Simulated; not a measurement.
Take Ge in the diamond structure (space group Fd-3m, No. 227; a = 5.762 Å) as the base. Axes: x, y, z lie along the cube axes.

Level of theory: PBE (PAW; 420 eV plane waves; without spin-orbit coupling).

Base values:

| Property | Result |
|---|---|
| Shortest interatomic distance | 2.495 Å |

The change: the cell is stretched by 3.00 % along z with no lateral relaxation; the atoms relax in the strained cell.

### Question
Predict the new energy relative to the base.

### Answer
The energy rises by 6.7 meV/atom.

### Question
Predict the new shortest interatomic distance.

### Answer
The shortest interatomic distance grows by 0.025 Å to 2.520 Å.

No phonon test of stability was made.
